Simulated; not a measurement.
Seebeck coefficient (μV/K, mean over directions) of p-type AlP (F-43m) against carrier density, PBEsol, rigid bands. Computed gap 1.45 eV; densities at which minority carriers matter at this gap, or further valleys turn the trend, are left out. Conductivity mass 0.60 mₑ (harmonic mean over directions), N_v = 9.8e19 cm⁻³ at 300 K.

```
hole density  300 K  500 K
------------  -----  -----
1e16 cm⁻³      1000   1063
1e17 cm⁻³       802    864
1e18 cm⁻³       603    666
3e18 cm⁻³       509    [?]
1e19 cm⁻³       405    468
3e19 cm⁻³       312    374
1e20 cm⁻³       [?]    273
3e20 cm⁻³       132    185
1e21 cm⁻³       [?]    102
```

### Question
Some entries are withheld; supply them.

### Answer

- 3e18 cm⁻³, 500 K: 571
- 1e20 cm⁻³, 300 K: 213
- 1e21 cm⁻³, 300 K: 65

Rigid bands with a gap fixed in temperature, one relaxation time for all states, no polarons or phonon drag, and whether or not such doping can be reached. Spin-orbit coupling is left out; where it splits the top of the valence band, N_v and the p-type Seebeck coefficient come out somewhat high without it.
